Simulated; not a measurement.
An H-capped diamond nanowire along [100], 25 atoms a period besides the caps, off equilibrium:

```
CELL_PARAMETERS angstrom
     19.50000     0.00000     0.00000
      0.00000    19.50000     0.00000
      0.00000     0.00000     3.57000
ATOMIC_POSITIONS crystal
  C  0.31692 0.50000 0.00000
  C  0.36269 0.45423 0.75000
  C  0.36269 0.54577 0.25000
  C  0.40846 0.40846 0.00000
  C  0.40846 0.50000 0.50000
  C  0.40846 0.59154 0.00000
  C  0.45423 0.36269 0.75000
  C  0.45423 0.45423 0.25000
  C  0.45423 0.54577 0.75000
  C  0.45423 0.63731 0.25000
  C  0.50000 0.31692 0.00000
  C  0.50000 0.40846 0.50000
  C  0.50000 0.50000 0.00000
  C  0.50000 0.59154 0.50000
  C  0.50000 0.68308 0.00000
  C  0.54577 0.36269 0.25000
  C  0.54577 0.45423 0.75000
  C  0.54577 0.54577 0.25000
  C  0.54577 0.63731 0.75000
  C  0.59154 0.40846 0.00000
  C  0.59154 0.50000 0.50000
  C  0.59154 0.59154 0.00000
  C  0.63731 0.45423 0.25000
  C  0.63731 0.54577 0.75000
  C  0.68308 0.50000 0.00000
  H  0.28435 0.53257 0.82210
  H  0.28435 0.46743 0.17790
  H  0.33012 0.42166 0.57210
  H  0.33012 0.57834 0.42790
  H  0.37589 0.37589 0.17790
  H  0.37589 0.62411 0.82210
  H  0.42166 0.33012 0.57210
  H  0.42166 0.66988 0.42790
  H  0.53257 0.28435 0.82210
  H  0.46743 0.28435 0.17790
  H  0.46743 0.71565 0.82210
  H  0.53257 0.71565 0.17790
  H  0.57834 0.33012 0.42790
  H  0.57834 0.66988 0.57210
  H  0.62411 0.37589 0.82210
  H  0.62411 0.62411 0.17790
  H  0.66988 0.42166 0.42790
  H  0.66988 0.57834 0.57210
  H  0.71565 0.46743 0.82210
  H  0.71565 0.53257 0.17790
```

The numbers are results of PBE (plane waves to 420 eV, PAW), not measurements. Mesh 1×1×10. No spin polarisation. Isolated but for its images some 11 Å away. An idealised model, cut from the bulk lattice. Fermi–Dirac width 0.02 eV.

Q: What forces act on the atoms (eV/Å, in the order given)?

A: 
```
atom      Fx      Fy      Fz
----  ------  ------  ------
C1     0.293   0.000   0.000
C2    -0.005   0.304   0.861
C3    -0.005  -0.304  -0.861
C4     0.176   0.176  -0.970
C5    -0.363   0.000   0.000
C6     0.176  -0.176   0.970
C7     0.304  -0.005   0.861
C8    -0.184  -0.184   0.037
C9    -0.184   0.184  -0.037
C10    0.304   0.005  -0.861
C11    0.000   0.293   0.000
C12    0.000  -0.363   0.000
C13    0.000   0.000   0.000
C14    0.000   0.363   0.000
C15    0.000  -0.293   0.000
C16   -0.304  -0.005  -0.861
C17    0.184  -0.184  -0.037
C18    0.184   0.184   0.037
C19   -0.304   0.005   0.861
C20   -0.176   0.176   0.970
C21    0.363   0.000   0.000
C22   -0.176  -0.176  -0.970
C23    0.005   0.304  -0.861
C24    0.005  -0.304   0.861
C25   -0.293   0.000   0.000
H26   -0.212  -0.132   0.223
H27   -0.212   0.132  -0.223
H28    0.033   0.013   0.274
H29    0.033  -0.013  -0.274
H30    0.010   0.010  -0.274
H31    0.010  -0.010   0.274
H32    0.013   0.033   0.274
H33    0.013  -0.033  -0.274
H34   -0.132  -0.212   0.223
H35    0.132  -0.212  -0.223
H36    0.132   0.212   0.223
H37   -0.132   0.212  -0.223
H38   -0.013   0.033  -0.274
H39   -0.013  -0.033   0.274
H40   -0.010   0.010   0.274
H41   -0.010  -0.010  -0.274
H42   -0.033   0.013  -0.274
H43   -0.033  -0.013   0.274
H44    0.212   0.132   0.223
H45    0.212  -0.132  -0.223
```
